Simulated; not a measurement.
**ZrS2 under a change: uniaxial strain ε_xx = −3.00 %**

Start from ZrS₂ in the CdI2 type structure (space group P-3m1, No. 164; a = 3.635 Å, c = 5.720 Å; layered, stacked along the Cartesian z axis). Axes: x lies along a and z along c of the hexagonal cell.

It is then changed as follows: the cell is compressed by 3.00 % along x with no lateral relaxation, atoms relaxed at fixed cell.

Level of theory: PBE-D3(BJ), no SOC. Settings: 10×10×6 k-points, 0.05 eV Fermi–Dirac smearing.

| quantity | base | changed | shift |
|---|---|---|---|
| volume per atom | 21.81 Å³ | 21.16 Å³ | -0.65 Å³ |
| space group | P-3m1 (No. 164) | C2/m (No. 12) | – |
| shortest interatomic distance | 2.557 Å | 2.538 Å | -0.0183 Å |
| energy relative to the base (free energy F) | 0 meV/atom | +8.9 meV/atom | +8.9 meV/atom |
| pressure (mean of the normal stresses, compression positive) | 0.00 GPa | 1.88 GPa | +1.88 GPa |
| band gap (an upper bound: an edge found on the path is not a true extremum; the changed cell) | 0.66 eV | 0.46 eV | -0.20 eV |
| stress (xx, yy, zz, yz, xz, xy; compression positive) | – | (4.50, 0.83, 0.30, -0.14, 0.00, 0.00) GPa | – |

Stability against distortions was not tested.
